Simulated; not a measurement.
```yaml
crystal:
  lattice:
    - [7.73576, 0.00010, -0.00216]
    - [-0.00002, 5.46983, 0.05012]
    - [3.21627, -0.67904, 25.37160]
  atoms:
    - { symbol: Si, position: [0.56449, 0.54422, 0.12512] }
    - { symbol: Si, position: [0.08140, 0.52911, 0.11882] }
    - { symbol: Si, position: [0.81855, 0.29309, 0.11902] }
    - { symbol: Si, position: [0.32972, 0.27739, 0.12486] }
    - { symbol: Si, position: [0.78136, 0.07695, 0.04032] }
    - { symbol: Si, position: [0.45989, 0.15279, 0.03884] }
    - { symbol: Si, position: [0.18349, 0.73275, 0.03997] }
    - { symbol: Si, position: [0.50442, 0.65375, 0.03922] }
    - { symbol: Si, position: [0.00920, 0.54968, 0.27357] }
    - { symbol: Si, position: [0.51201, 0.54633, 0.27310] }
    - { symbol: Si, position: [0.25903, 0.29957, 0.27303] }
    - { symbol: Si, position: [0.76215, 0.29809, 0.27365] }
    - { symbol: Si, position: [0.28810, 0.03099, 0.19877] }
    - { symbol: Si, position: [0.79602, 0.05021, 0.19627] }
    - { symbol: Si, position: [0.54482, 0.80362, 0.19894] }
    - { symbol: Si, position: [0.03945, 0.78397, 0.19610] }
    - { symbol: Si, position: [0.44847, 0.56375, 0.42607] }
    - { symbol: Si, position: [0.94634, 0.55738, 0.42511] }
    - { symbol: Si, position: [0.69576, 0.30823, 0.42582] }
    - { symbol: Si, position: [0.19906, 0.31430, 0.42540] }
    - { symbol: Si, position: [0.72827, 0.05295, 0.34947] }
    - { symbol: Si, position: [0.22968, 0.05608, 0.34950] }
    - { symbol: Si, position: [0.97915, 0.80611, 0.34959] }
    - { symbol: Si, position: [0.47891, 0.80357, 0.34933] }
    - { symbol: Si, position: [0.89349, 0.61106, 0.58035] }
    - { symbol: Si, position: [0.38383, 0.57408, 0.57867] }
    - { symbol: Si, position: [0.12304, 0.28176, 0.58093] }
    - { symbol: Si, position: [0.63601, 0.32223, 0.57865] }
    - { symbol: Si, position: [0.16481, 0.06557, 0.50048] }
    - { symbol: Si, position: [0.66711, 0.06689, 0.50272] }
    - { symbol: Si, position: [0.41366, 0.81797, 0.50284] }
    - { symbol: Si, position: [0.91767, 0.81786, 0.50037] }
    - { symbol: Ta, position: [0.97120, 0.45871, 0.67141] }
    - { symbol: Ta, position: [0.63964, 0.62079, 0.66326] }
    - { symbol: Ta, position: [0.97396, 0.95781, 0.66188] }
    - { symbol: Ta, position: [0.63597, 0.11752, 0.67107] }
    - { symbol: Ta, position: [0.30866, 0.29568, 0.66357] }
    - { symbol: Ta, position: [0.30481, 0.79968, 0.67056] }
    - { symbol: Ta, position: [0.76612, 0.79781, 0.76300] }
    - { symbol: Ta, position: [0.43152, 0.96438, 0.76530] }
    - { symbol: Ta, position: [0.76581, 0.29819, 0.76576] }
    - { symbol: Ta, position: [0.43258, 0.46427, 0.76330] }
    - { symbol: Ta, position: [0.09823, 0.63465, 0.76568] }
    - { symbol: Ta, position: [0.09928, 0.13487, 0.76322] }
    - { symbol: Ta, position: [0.56051, 0.14146, 0.86102] }
    - { symbol: Ta, position: [0.22473, 0.30199, 0.86262] }
    - { symbol: Ta, position: [0.55641, 0.64080, 0.86159] }
    - { symbol: Ta, position: [0.22294, 0.80184, 0.86094] }
    - { symbol: Ta, position: [0.89332, 0.97803, 0.86165] }
    - { symbol: Ta, position: [0.89134, 0.47750, 0.86210] }
    - { symbol: Ta, position: [0.34503, 0.46139, 0.96045] }
    - { symbol: Ta, position: [0.01134, 0.64684, 0.95969] }
    - { symbol: Ta, position: [0.35103, 0.96504, 0.95689] }
    - { symbol: Ta, position: [0.02285, 0.14901, 0.96065] }
    - { symbol: Ta, position: [0.68937, 0.33265, 0.96009] }
    - { symbol: Ta, position: [0.68537, 0.82823, 0.95804] }
```

The first 32 atoms are the substrate (Si), the rest the film (Ta).

Calculation: PBE (plane waves to 420 eV, PAW). No spin–orbit coupling; the runs are not spin-polarised; PBE gaps are too small against experiment. Its k-point mesh 4×5×1, Fermi–Dirac width 0.05 eV.

Q: Describe the bonding at the interfaces and give the barriers.

A: A periodic stack without vacuum, bcc Ta (1 1 0) on silicon (1 1 0) (film strained to the substrate, started from cuts of the bulks and a machine-learned relaxation): substrate slab Si32, film Ta24, surface cells [[0, 2], [-1, 0]] and [[-4, -1], [-2, -2]], film strained by -4.8 and -4.8 %, outermost planes Si/Si and Ta/Ta as cut.
```
Property                                                                                    Value
--------------------------------------------------------------------------------  ---------------
interface area                                                                            42.3 Å²
period                                                                                    25.38 Å
gaps between the outermost planes at the two interfaces                           2.05 and 1.98 Å
Si–Ta contacts across the interfaces within 1.22 times the sum of covalent radii  27, mean 2.78 Å
hole barrier (PBE)                                                                        0.36 eV
electron barrier (PBE)                                                                    0.25 eV
```
